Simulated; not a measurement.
ZnTe under load (space group Imm2), r2SCAN with spin-orbit coupling, rigid bands run with an electronic-structure code. Condition of this run: uniaxial stress along [110] of 1 GPa (compression positive) (the target of the relaxation). Band gap 1.50 eV, N_c = 9.48e17 cm⁻³ and N_v = 6.47e18 cm⁻³ at 300 K, conductivity masses along y (a = (-0.02, 3.04, 3.08) Å; b = (3.04, -0.02, 3.08) Å; c = (3.01, 3.01, 0.00) Å) of 0.119 mₑ (electrons) and 0.367 mₑ (holes). Take k_BT = 0.02585 eV.

Find the intrinsic carrier density and the intrinsic Fermi level.

n_i = √(N_c N_v) exp(−E_g/2k_BT) = 2.48e18 × exp(−29.01) = 6.2e5 cm⁻³. The level lies (k_BT/2) ln(N_v/N_c) = 25 meV from mid-gap (positive towards the conduction band). Each 0.1 eV added to the gap lowers n_i by a factor of 6.9.

What thermal injection velocity √(2k_BT/πm) limits a ballistic channel along the direction named?

1.56e7 cm/s for electrons and 8.88e6 cm/s for holes, a ratio of √(m_h/m_e) = 1.76, for dilute carriers.

A film of it is 8 nm thick, with its normal along the direction named. Estimate the confinement energies in an infinite well.

ħ²π²/(2m t²) = 0.376 eV·nm²/(m/mₑ × t²) gives 49.4 meV for electrons and 16.0 meV for holes, so the gap would widen to about 1.57 eV. Finite barriers and nonparabolic bands lower this, and with several valleys or bands the heaviest mass along the normal sets the lowest level, not this average.

Rigid bands with the computed gap; masses take one relaxation time for all states.
